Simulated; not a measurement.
# ZrN: point defects

The reference is a 24-atom supercell of ZrN in the rock salt structure (space group Fm-3m, No. 225; a = 4.552 Å) at its relaxed geometry.

One neutral defect a cell, atoms relaxed at fixed cell.

Computed with an electronic-structure code, PBEsol, PAW, cutoff 420 eV, no spin-orbit coupling.

```json
[
 {"case": "perfect supercell", "largest displacement of a host atom from its site in the perfect cell": "–", "pressure": "0.0 GPa"},
 {"case": "N interstitial (started 1.97 Å from the nearest host atom), symmetric start", "largest displacement of a host atom from its site in the perfect cell": "0.29 Å", "pressure": "10.7 GPa"},
 {"case": "H interstitial (started 1.97 Å from the nearest host atom), symmetric start", "largest displacement of a host atom from its site in the perfect cell": "0.11 Å", "pressure": "2.5 GPa"},
 {"case": "Li interstitial (started 1.61 Å from the nearest host atom), symmetric start", "largest displacement of a host atom from its site in the perfect cell": "0.39 Å", "pressure": "9.3 GPa"},
 {"case": "Mo on a Zr site", "largest displacement of a host atom from its site in the perfect cell": "0.04 Å", "pressure": "-3.9 GPa"},
 {"case": "P on a N site, symmetric start", "largest displacement of a host atom from its site in the perfect cell": "0.13 Å", "pressure": "11.3 GPa"}
]
```

The cell is small, so the values are those of an ordered compound at a high defect concentration; dilute-limit values will differ. Defects with a symmetric start kept the site's symmetry and may sit on a saddle; the others started slightly shaken. All final runs are without spin polarisation. An odd electron count without spin: Zr12N13, Zr12HN12 and LiZr12N12.
